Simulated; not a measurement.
Start of a relaxation of fcc Cu (1 1 1) on zinc-blende InAs (1 1 1) (film strained to the substrate, faces as cut), prepared with a machine-learned potential:

```
CELL_PARAMETERS angstrom
      4.37394     0.00000     0.01876
      2.18697     3.78794     0.00677
      1.20906     1.24384    26.12136
ATOMIC_POSITIONS crystal
  As 0.94763 0.34526 0.03212
  As 0.12075 0.67203 0.17019
  As 0.44270 0.95859 0.30965
  As 0.76568 0.24432 0.45006
  In 0.79112 0.35005 0.13317
  In 0.11374 0.63748 0.27281
  In 0.43687 0.92350 0.41215
  In 0.72652 0.22138 0.55109
  Cu 0.04004 0.20244 0.63760
  Cu 0.36672 0.53928 0.63676
  Cu 0.70318 0.86551 0.63741
  Cu 0.68999 0.50993 0.71802
  Cu 0.02472 0.84238 0.71802
  Cu 0.35744 0.17730 0.71798
  Cu 0.34214 0.81793 0.79885
  Cu 0.67724 0.15014 0.79885
  Cu 0.00910 0.48268 0.79891
  Cu 0.99551 0.11880 0.88048
  Cu 0.32222 0.46142 0.87931
  Cu 0.66394 0.79336 0.87941
  Cu 0.63434 0.44374 0.95711
  Cu 0.97860 0.78193 0.96997
  Cu 0.32707 0.09639 0.95934
```

All values below come from PBE (plane waves to 420 eV, PAW). Spin–orbit coupling is left out; the runs are not spin-polarised. Its k-point mesh 8×8×1, Fermi–Dirac width 0.05 eV.

Held fixed: cell quantities a, b, gamma; free forces relaxed under 0.04 eV/Å.

What does it relax into, and how much energy is released?

The energy falls by 0.083 eV, and the end has space group P1.

```
CELL_PARAMETERS angstrom
      4.37371     0.00016     0.04866
      2.18713     3.78783    -0.01401
      1.38859     0.99732    25.90080
ATOMIC_POSITIONS crystal
  As 0.92057 0.31588 0.03240
  As 0.18289 0.62595 0.17058
  As 0.48005 0.93169 0.30891
  As 0.77448 0.23833 0.44755
  In 0.85952 0.29926 0.13614
  In 0.15685 0.60518 0.27413
  In 0.45124 0.91221 0.41215
  In 0.74310 0.19997 0.55033
  Cu 0.04858 0.19274 0.63498
  Cu 0.37135 0.53187 0.63425
  Cu 0.70919 0.85491 0.63471
  Cu 0.68513 0.51368 0.71633
  Cu 0.01953 0.84479 0.71650
  Cu 0.35161 0.17952 0.71654
  Cu 0.32703 0.83275 0.79806
  Cu 0.66255 0.16524 0.79780
  Cu 0.99420 0.49848 0.79835
  Cu 0.97022 0.14704 0.88072
  Cu 0.30052 0.48870 0.87937
  Cu 0.63971 0.82034 0.87950
  Cu 0.59405 0.48736 0.95824
  Cu 0.93821 0.81423 0.98291
  Cu 0.29668 0.13572 0.95881
```
